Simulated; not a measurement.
## CaTiO$_{3}$ in the cubic perovskite structure (space group Pm-3m, No. 221; a model cell)

CaTiO₃ is taken in the cubic space group Pm-3m (No. 221), the cubic perovskite structure, Pearson symbol cP5. Lattice parameters: a = b = c = 3.8824 Å, α = β = γ = 90.00°. Ca on 1a sees 12 O at 2.745 Å (cuboctahedral). Ti on 1b sees 6 O at 1.941 Å (octahedral). O on 3c is surrounded by 2 Ti at 1.941 Å and 4 Ca at 2.745 Å (octahedral). (Neighbours: up to the widest gap in distance over summed covalent radii, below 1.35, at either atom; cation-cation and far metal-metal contacts left out.)

All numbers come from PBE (plane waves to 420 eV, PAW, spin-orbit coupling left out), earlier PAW set. Settings: 9×9×9 k-points, 0.05 eV Fermi–Dirac smearing.

| Quantity | Result |
|---|---|
| Volume per atom | 11.70 Å³ |
| Density | 3.86 g/cm³ |
| Band gap | 1.90 eV, indirect, R → Γ |
| Lowest conduction-band minima above the VBM | Γ 1.90 eV |
| Total energy | -1205.367 eV/atom (σ→0; compares only within this code and set-up) |

Whether these cells are dynamically stable was not tested. All final runs are without spin polarisation. Many cubic perovskites are stable only at high temperature; tilts and polar distortions were not tested.

The program is a first-principles code.
